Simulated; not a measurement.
Band offset of SrO/LiCl (001) on SrO by the potential line-up, from a (001) superlattice of 6 layers of SrO and 6 of LiCl (both in the rock salt type), in-plane lattice that of SrO; the cell holds Sr6O6Li6Cl6. Offsets are the edge of LiCl less that of SrO.

Levels used, each named beside its values: PBE (plane waves to 420 eV, PAW); r2SCAN (plane waves to 500 eV, PAW); HSE06 (plane waves to 420 eV, PAW). Geometries and values that name no level are of the first. Spin–orbit coupling is left out; PBE gaps are too small against experiment. Its k-point mesh 7×7×1, Fermi–Dirac width 0.01 eV. HSE06 ran on meshes of its own (6×6×4); its edges and gaps are taken over the mesh and over extra points off it, mostly where PBE has its edges.

| quantity (eV) | SrO | LiCl |
|---|---|---|
| valence edge over the bulk's mean potential (HSE06) | 4.371 | -1.439 |
| conduction edge over the same (HSE06) | 9.169 | 6.140 |

In the superlattice the mean electrostatic potential energy in LiCl lies +5.776 eV against that in SrO (PBE).

**Question.** Work out the offsets.

**Answer.** Valence: -1.439 − (4.371) + (+5.776) = -0.03 eV. Conduction: 6.140 − (9.169) + (+5.776) = +2.75 eV.
